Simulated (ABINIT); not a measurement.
# Variants of one calculation on TiOs3 (Pm-3m, 4 atoms in the cell)

```yaml
crystal:
  lattice:
    - [3.87179, 0.00000, 0.00000]
    - [0.00000, 3.87179, 0.00000]
    - [0.00000, 0.00000, 3.87179]
  atoms:
    - { symbol: Ti, position: [0.00000, 0.00000, 0.00000] }
    - { symbol: Os, position: [0.50000, 0.50000, 0.00000] }
    - { symbol: Os, position: [0.00000, 0.50000, 0.50000] }
    - { symbol: Os, position: [0.50000, 0.00000, 0.50000] }
```

Base run A: ABINIT 10.0.3 with LDA (PW92), norm-conserving pseudopotentials (PseudoDojo nc-sr-04 LDA standard), self-consistent single point.

Its settings: pseudos = [Ti.upf, Os.upf]; ecut = 42 Ha; occopt = 6; tsmear = 0.00999582 Ha; ngkpt = 5 5 5; nshiftk = 1; shiftk = 0 0 0; potentials = PseudoDojo nc-sr-04 LDA standard; nband = 39; kptopt = 1; nstep = 60; toldfe = 1e-09 Ha.

The starting cell comes from a database of computed structures (which also holds hypothetical and non-ambient phases and stackings), without a prior relaxation at this level. Its lattice was rescaled by a random factor within 2.5 % of one. Spin polarisation is off. In the base run, with a pressure of about -13 GPa the cell is away from its equilibrium volume at this level.

ΔF is the free energy per atom less that of run A. 

Runs:
- B: toldfe: 1e-09 Ha → 3.7e-07 Ha
- C: tsmear: 0.00999582 Ha → 0.0110248 Ha; ngkpt: 5 5 5 → 9 9 9
- D: tsmear: 0.00999582 Ha → 0.00183747 Ha
- E: ngkpt: 5 5 5 → 7 7 7
- F: ecutsm: default → 1 Ha
- G: toldfe: 1e-09 Ha → default; tolvrs: default → 1e-14
- H: npulayit: default → 2
- I: rmm_diis: default → 1

```tsv
run	ΔF (meV/atom)	pressure (GPa)	k-points
A	0.00	-13.16	10
B	0.00	-13.16	10
C	-9.4	-13.06	35
D	-1.12	-13.14	10
E	-5.9	-13.01	20
F	0.03	-13.14	10
G	0.00	-13.16	10
H	0.00	-13.16	10
I	0.00	-13.16	10
```

Run I against A: The free energy is nearly the same (within 1 meV/atom) and the pressure stays at -13.16 GPa.

Run D against A: The free energy drops by 1.1 meV/atom and the pressure hardly changes (-13.16 to -13.14 GPa).
